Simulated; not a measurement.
# A computed series for hypothetical P6_3/mmc SiSe2: element substitutions

Take SiSe2 in the 2H-MoS2 type structure (space group P6_3/mmc, No. 194; a hypothetical phase, not in the database extracts checked; layered, stacked along the Cartesian z axis) as the base.

```yaml
crystal:
  lattice:
    - [3.44017, 0.00000, 0.00000]
    - [-1.72008, 2.97927, 0.00000]
    - [0.00000, 0.00000, 11.03201]
  atoms:
    - { symbol: Si, position: [0.33333, 0.66667, 0.25000] }
    - { symbol: Si, position: [0.66667, 0.33333, 0.75000] }
    - { symbol: Se, position: [0.33333, 0.66667, 0.60797] }
    - { symbol: Se, position: [0.66667, 0.33333, 0.10797] }
    - { symbol: Se, position: [0.66667, 0.33333, 0.39203] }
    - { symbol: Se, position: [0.33333, 0.66667, 0.89203] }
```

Each row replaces one element on all its sites; cell and atoms are relaxed.

Computed with PBEsol-D3(BJ)/PAW, no spin-orbit coupling, earlier PAW set.

```csv
case,lattice parameter a,c/a ratio
base,3.440 Å,3.207
Se → Te,3.734 Å,3.206
Si → Mg,4.032 Å,(withheld)
Si → Pb,(withheld),2.895
```

Some entries are withheld; estimate them.


- Si → Mg, c/a ratio: 2.459
- Si → Pb, lattice parameter a: 3.895 Å

No phonon test of stability was made. As relaxed here, SiTe2, MgSe2 and PbSe2 are hypothetical phases, not in the database extracts checked. The final runs are not spin-polarised. MgSe2 changed shape or symmetry markedly on relaxing and may have left the parent's structure type.
